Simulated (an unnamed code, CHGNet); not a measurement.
## Lattice parameter c of BaS₃ (P-42₁m, No. 113) at several levels of theory

No measured value is used here.

```csv
level (code),value (Å)
CHGNet 0.3.0 (CHGNet),4.516
LDA (unnamed code),4.042
PBE (unnamed code),4.214
PBE+SOC (unnamed code),4.214
PBEsol (unnamed code),4.100
PBEsol+SOC (unnamed code),4.100
r²SCAN (unnamed code),[?]
HSE06 (unnamed code),[?]
Hartree–Fock (unnamed code),[?]
```

Question: Fill in the missing entries.

Answer: 
- r²SCAN (unnamed code), value (Å): 4.204
- HSE06 (unnamed code), value (Å): 4.209
- Hartree–Fock (unnamed code), value (Å): 4.465

Cutoffs and k meshes differ between the levels. The unnamed code's density-functional and Hartree–Fock values are scalar-relativistic unless marked +SOC, with PAW data made under PBE.

Machine-learned potentials (CHGNet 0.3.0) are trained on DFT data, which may include these solids.
